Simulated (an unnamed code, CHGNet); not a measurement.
For ZrO₂ (model structure, started from the tetragonal ZrO2 type, P4₂/nmc, No. 137, 6 atoms in the cell; like a known high-temperature phase), the machine-learned potential CHGNet-r²SCAN (trained on r²SCAN data) gives:

| Property | Value |
|---|---|
| lattice parameter a | 3.607 Å |
| c axis length | 5.225 Å |

Q: What does r²SCAN in the unnamed code (plane waves, PAW) give for the same quantities?

A: 
- lattice constant a: 3.601 Å (falls by 0.2 %)
- lattice parameter c: 5.229 Å (goes up by 0.1 %)

Changes are worked out from the printed values.

Unless a cell is named, each level is at its own relaxed cell (CHGNet-r²SCAN 11.33, r²SCAN 11.30 Å³/atom).

The unnamed code's density-functional and Hartree–Fock values are scalar-relativistic unless marked +SOC, with PAW data made under PBE.

A model structure was made by putting elements into a prototype or built by hand; here it ended with the formula and space group of a phase in our tables.

The unnamed code is a quantum-chemistry and plane-wave program.
